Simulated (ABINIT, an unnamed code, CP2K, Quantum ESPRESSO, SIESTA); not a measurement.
BN (P6_3/mmc, 4 atoms in the cell) computed with different codes at matched settings

Self-consistent single point. The layers are stacked with N above N and B above the ring centres, unlike ordinary hexagonal BN, which has the same space group but B above N.

```
BN
1.0
    2.47262     0.00000     0.00000
   -1.23631     2.14135     0.00000
    0.00000     0.00000     7.28384
B N
2 2
Direct
  0.66667   0.33333   0.75000
  0.33333   0.66667   0.25000
  0.00000   0.00000   0.75000
  0.00000   0.00000   0.25000
```

Shared settings, as the unnamed code writes them: kpoints.mp_grid.grid = 10 10 3; scf.occupations.method = fermi_dirac; scf.occupations.width = 0.01 eV. Potentials and cutoffs stand in the table.

| code | model | pressure (GPa) | cutoff |
|---|---|---|---|
| CP2K | PBEsol, GPW, DZVP-MOLOPT-PBE-GTH basis, GTH-PBE potentials (POTENTIAL_UZH) | 10.87 | grid 400 Ry |
| ABINIT | PBEsol, PAW (JTH v2.0 PBE PAW, files made for PBE) | 9.19 | 52 Ry |
| Quantum ESPRESSO | PBEsol, SSSP 1.1.2 efficiency (PBE) pseudopotentials | 8.47 | 45 Ry |
| SIESTA | GGA PBEsol, numerical atomic orbitals DZP, PseudoDojo PBEsol standard norm-conserving potentials (rewritten from UPF to PSML) | 12.52 | grid 400 Ry |
| unnamed code | PBEsol, PAW files made with PBE | 8.40 | 420 eV |

The spread over the programs that give each value: pressure within 4.12 GPa.

CP2K and SIESTA use small atom-centred bases, whose incompleteness enters pressures, forces and empty levels differently from a plane-wave cutoff. The unnamed code's pressure is given at a fixed set of plane waves, as the other plane-wave codes print theirs; with its correction for the finite basis it is 8.72 GPa (the shift of 0.32 GPa shows how far the cutoff is from converged). In the pressure, CP2K (by 2.39) and SIESTA (by 4.05) lie more than 1 GPa from the median of the plane-wave programs.

This mesh misses zone-boundary points where a band edge of such crystals can lie, so no gaps are given.

The starting cell comes from a database of computed structures (which also holds hypothetical and non-ambient phases and stackings), without a prior relaxation at this level. Its lattice was rescaled by a random factor within 2.5 % of one.

Left out of this page: GPAW and FLEUR (not drawn, or without a comparable value).

Keys are those of the unnamed code.
